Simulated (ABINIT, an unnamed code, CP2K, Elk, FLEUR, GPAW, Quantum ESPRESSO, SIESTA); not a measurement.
Code comparison for YCuO₂ (R-3m, 4 atoms in the cell)

Self-consistent single point.

```
CELL_PARAMETERS angstrom
      1.76533     1.01921     5.67273
     -1.76533     1.01921     5.67273
      0.00000    -2.03843     5.67273
ATOMIC_POSITIONS crystal
  Y  0.50000 0.50000 0.50000
  Cu 0.00000 0.00000 0.00000
  O  0.10644 0.10644 0.10644
  O  0.89356 0.89356 0.89356
```

All programs got the same cell, k-point mesh and kind of occupations (some realise fixed ones as a very narrow smearing) (in the unnamed code's words: kpoints.mp_grid.grid = 6 6 6; scf.occupations.method = fixed); potentials, basis and cutoffs are each program's usual ones.

```csv
code,model,pressure (GPa),largest force (eV/Å),gap on the mesh (eV),k-points,cutoff
FLEUR,"LDA (Perdew-Zunger), all-electron FLAPW (FLEUR), scalar-relativistic valence",–,0.047,2.603,32,Kmax 4.7 1/bohr
ABINIT,"LDA (PW92), PAW (JTH v2.0 LDA PAW)",-6.42,0.099,2.613,32,60 Ry
CP2K,"LDA (Pade form), GPW, DZVP-MOLOPT-SR-GTH basis, GTH-PADE potentials (GTH_POTENTIALS)",-5.50,0.228,2.679,112,grid 600 Ry
Elk,"LDA (PW92), all-electron FP-LAPW, Elk's shipped species files, APW+lo basis with extra local orbitals",–,–,2.617,32,rgkmax 7.5
SIESTA,"LDA PW92, numerical atomic orbitals TZP, PseudoDojo LDA standard norm-conserving potentials (rewritten from UPF to PSML)",-5.35,0.020,2.649,132,grid 350 Ry
Quantum ESPRESSO,"LDA (PZ), PSlibrary PAW (LDA) pseudopotentials",-5.94,0.100,2.612,32,55 Ry
GPAW,"LDA (Perdew-Wang 92), GPAW PAW datasets LDA (gpaw-data 1.0.1)",–,0.115,2.645,32,950 eV
unnamed code,"LDA (PW92), PAW files made with PBE",-6.51,0.177,2.620,32,420 eV
```

A dash marks a value that a program does not give, or that is left out as unsure.

Gaps are read on the mesh.

The spread over the programs that give each value: pressure within 1.16 GPa; size of the largest force within 0.208 eV/Å (directions differ too: GPAW pushes the O atoms away from Cu, while ABINIT, Quantum ESPRESSO and the unnamed code pull them towards it, so similar sizes there are no agreement); gap on the mesh within 0.076 eV.

The starting cell comes from a database of computed structures (which also holds hypothetical and non-ambient phases and stackings), without a prior relaxation at this level. On the unnamed code's run: In the base run, with a pressure of about -6 GPa the cell is away from its equilibrium volume at this level.

Task: Why do the programs differ, and what cannot be compared?

Result: Differences of this kind can come from the potentials, where these differ, and from what each basis and cutoff leave unconverged. The valence holds different numbers of electrons (FLEUR 34, ABINIT 42, CP2K 34, SIESTA 42, Quantum ESPRESSO 34, GPAW 34, the unnamed code 42). The zero of total energies and Fermi levels follows the potentials and each program's conventions, so they are not compared here. CP2K and SIESTA use small atom-centred bases, whose incompleteness enters pressures, forces and empty levels differently from a plane-wave cutoff. FLEUR and Elk treat all electrons, but the usual bases taken here (sphere radii, linearisation, local orbitals, empty states) were not tested for convergence, so the values are no reference for the others. The unnamed code's pressure is given at a fixed set of plane waves, as the other plane-wave codes print theirs; with its correction for the finite basis it is -6.15 GPa (the shift of 0.35 GPa shows how far the cutoff is from converged). The pressure of GPAW is left out: its cutoff lies under the one at which its stress was checked. The same LDA comes in different parametrisations, which differ slightly. The programs reduce the same mesh by symmetry to different extents, which changes the work and not the result.

Keys are those of the unnamed code.
